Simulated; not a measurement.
Consider BeSe in the zinc blende structure (space group F-43m, No. 216; a = 5.178 Å). Axes: x, y, z lie along the cube axes.

Structures relaxed with DFT with PBE, PAW potentials and a 420 eV plane-wave cutoff, no spin-orbit coupling.

Base:

Simulated powder pattern, Co Kα, λ = 1.79026 Å (kinematic, ideal powder, no thermal factors, no anomalous dispersion; the 8 strongest lines at most, above 2 %, up to 2θ = 90°):

```json
[
 {"2θ (°)": "34.85", "I/Imax (%)": "100", "hkl": "(111)"},
 {"2θ (°)": "40.46", "I/Imax (%)": "42", "hkl": "(200)"},
 {"2θ (°)": "58.55", "I/Imax (%)": "39", "hkl": "(220)"},
 {"2θ (°)": "69.97", "I/Imax (%)": "40", "hkl": "(311)"},
 {"2θ (°)": "73.58", "I/Imax (%)": "10", "hkl": "(222)"},
 {"2θ (°)": "87.50", "I/Imax (%)": "6.8", "hkl": "(400)"}
]
```

After one change:

Simulated powder pattern, Co Kα, λ = 1.79026 Å (kinematic, ideal powder, no thermal factors, no anomalous dispersion; the 8 strongest lines at most, above 2 %, up to 2θ = 90°):

```
2θ (°)  I/Imax (%)
------  ----------
33.77          100
35.34           30
39.66           55
56.28           27
58.39           24
67.27           14
68.23           27
70.13           12
```

**Question.** Which of these changes matches the shifts?
A. uniaxial strain ε_yy = +4.02 %
B. biaxial strain +3.68 %, plane normal [111], relaxed out of plane
C. biaxial strain +0.66 %, plane normal [111], relaxed out of plane
D. uniaxial stress, 3 GPa compression along x

**Answer.** B, biaxial strain +3.68 %, plane normal [111], relaxed out of plane. Its volume per atom is 18.40 Å³ against 17.35 Å³, and its space group is R3m (No. 160).

Beyond what the load breaks, stability against distortions was not tested.
